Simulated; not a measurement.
A structure of bcc W (1 1 0) on germanium (1 1 0) (film strained to the substrate, faces as cut) off equilibrium:

```
CELL_PARAMETERS angstrom
      8.14587     0.00000     0.04321
      0.00000     5.76000     0.00783
      1.83586     0.51703    24.64968
ATOMIC_POSITIONS crystal
  Ge 0.60985 0.51357 0.11915
  Ge 0.11208 0.47206 0.11584
  Ge 0.84883 0.23474 0.12159
  Ge 0.37268 0.23647 0.11256
  Ge 0.78769 0.10215 0.02669
  Ge 0.41898 0.92197 0.03832
  Ge 0.12756 0.77830 0.03743
  Ge 0.77621 0.58264 0.02568
  Ge 0.06733 0.47673 0.28207
  Ge 0.56538 0.47394 0.28298
  Ge 0.31533 0.22480 0.28187
  Ge 0.81767 0.22555 0.28230
  Ge 0.33376 0.99306 0.19736
  Ge 0.84114 0.96937 0.20196
  Ge 0.58160 0.74426 0.20246
  Ge 0.09341 0.72287 0.19740
  Ge 0.52454 0.43972 0.44429
  Ge 0.02811 0.45808 0.44915
  Ge 0.77956 0.20400 0.44868
  Ge 0.27232 0.19794 0.44765
  Ge 0.79959 0.96928 0.36542
  Ge 0.29654 0.96299 0.36427
  Ge 0.04670 0.71405 0.36580
  Ge 0.54883 0.71820 0.36491
  Ge 0.96056 0.41411 0.61220
  Ge 0.37786 0.62319 0.62782
  Ge 0.35808 0.12767 0.62103
  Ge 0.70351 0.10269 0.61300
  Ge 0.25180 0.95700 0.53303
  Ge 0.73933 0.90843 0.52423
  Ge 0.48560 0.66317 0.52780
  Ge 0.00277 0.69294 0.53309
  W  0.18535 0.91159 0.69808
  W  0.86646 0.11774 0.69750
  W  0.16460 0.40631 0.69183
  W  0.85406 0.63207 0.69872
  W  0.54968 0.84152 0.69297
  W  0.53193 0.32470 0.69448
  W  0.00351 0.27550 0.78374
  W  0.67042 0.45163 0.78200
  W  0.00311 0.77075 0.78391
  W  0.67440 0.95408 0.78350
  W  0.34031 0.11551 0.77635
  W  0.34097 0.61412 0.77575
  W  0.81361 0.60069 0.87110
  W  0.48047 0.76460 0.86651
  W  0.81757 0.10884 0.87144
  W  0.47865 0.26238 0.86724
  W  0.16009 0.45351 0.86673
  W  0.15728 0.95001 0.86655
  W  0.62252 0.89877 0.95372
  W  0.28791 0.10332 0.95429
  W  0.61815 0.39049 0.95259
  W  0.30493 0.60510 0.95461
  W  0.96912 0.80068 0.95198
  W  0.97731 0.30717 0.95199
```

Computed with PBE (plane waves to 420 eV, PAW). Scalar-relativistic, without spin–orbit coupling; the runs are not spin-polarised. Its k-point mesh 3×5×1, Fermi–Dirac width 0.05 eV.

Q: What forces act on the atoms (eV/Å, in the order given), and what is the pressure?

A: 
```tsv
atom	Fx	Fy	Fz
Ge1	0.305	-0.273	-0.344
Ge2	-0.128	0.220	-0.314
Ge3	-0.135	-0.001	0.013
Ge4	0.020	-0.186	-0.334
Ge5	0.155	-0.279	0.298
Ge6	0.372	0.104	0.868
Ge7	-0.145	-0.238	0.615
Ge8	-0.465	0.481	0.281
Ge9	0.006	-0.012	0.129
Ge10	0.010	-0.158	-0.132
Ge11	-0.035	-0.013	0.089
Ge12	0.078	0.039	-0.028
Ge13	0.079	-0.009	0.228
Ge14	-0.027	-0.068	-0.054
Ge15	0.145	0.085	0.062
Ge16	-0.036	-0.041	0.238
Ge17	-0.118	-0.155	0.101
Ge18	0.096	0.007	-0.152
Ge19	-0.122	-0.057	-0.027
Ge20	-0.072	0.150	-0.110
Ge21	0.016	-0.080	-0.085
Ge22	-0.107	-0.113	0.035
Ge23	-0.025	-0.040	-0.144
Ge24	-0.007	0.077	0.079
Ge25	0.265	-0.196	0.136
Ge26	0.340	-0.185	-0.622
Ge27	-0.348	0.086	-0.504
Ge28	0.106	-0.304	-0.743
Ge29	0.501	-0.082	-0.204
Ge30	-0.061	0.187	0.244
Ge31	-0.212	0.503	0.233
Ge32	-0.207	-0.074	-0.010
W33	-0.651	0.358	-0.716
W34	-0.034	0.102	-0.072
W35	0.151	0.536	0.000
W36	0.206	0.446	-0.099
W37	0.334	-1.386	0.335
W38	0.107	0.163	-0.054
W39	-0.006	-0.204	0.015
W40	0.186	0.095	-0.281
W41	-0.206	0.193	-0.354
W42	-0.057	0.151	0.059
W43	-0.123	0.092	0.921
W44	0.100	-0.071	0.950
W45	-0.303	0.218	-0.598
W46	0.241	0.042	0.037
W47	0.174	-0.177	-0.890
W48	0.106	0.089	-0.009
W49	-0.193	-0.032	-0.045
W50	-0.192	0.004	0.146
W51	-0.073	0.516	0.486
W52	-0.130	0.708	-0.736
W53	-0.772	0.827	0.300
W54	-0.056	-0.915	-0.625
W55	0.234	-0.443	0.849
W56	0.712	-0.685	0.540
```

Pressure: -2.17 GPa.
